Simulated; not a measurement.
For L1₀ (CuAu-type) CoPt, PBE-D3(BJ) (PAW) gives:

```
Property                          Value
------------------------------  -------
equilibrium lattice constant a  2.668 Å
c axis length                   3.681 Å
magnetic moment on Co           1.90 μB
```

What does LC-ωPBE (PAW) give for the same quantities?


- lattice constant a: 2.662 Å (falls by 0.2 %)
- lattice parameter c: 3.681 Å (stays essentially unchanged)
- magnetic moment on Co: 2.34 μB (increases by 0.44 μB)

For comparison: lattice constant a 2.694 Å (measured, temperature not stated, not corrected to a static lattice, P4/mmm two-atom cell, a_fct/√2; as tabulated in Karoui et al. (2013), arXiv:1204.5845); lattice parameter c 3.707 Å (measured, temperature not stated, no zero-point or thermal correction; as tabulated in Karoui et al. (2013), arXiv:1204.5845).

Changes are worked out from the printed values.

CoPt is a metal, and LC-ωPBE's unscreened long-range exact exchange is ill suited to metals.

Unless a cell is named, each level is at its own relaxed cell (PBE-D3(BJ) 13.10, LC-ωPBE 13.04 Å³/atom).

Levels without +SOC leave out spin–orbit coupling, which shifts energies and cells of such heavy elements.

Spin-polarised runs: PBE-D3(BJ) (parallel moments), LC-ωPBE (parallel moments).

The program's density-functional and Hartree–Fock values are scalar-relativistic unless marked +SOC, with PAW data made under PBE.
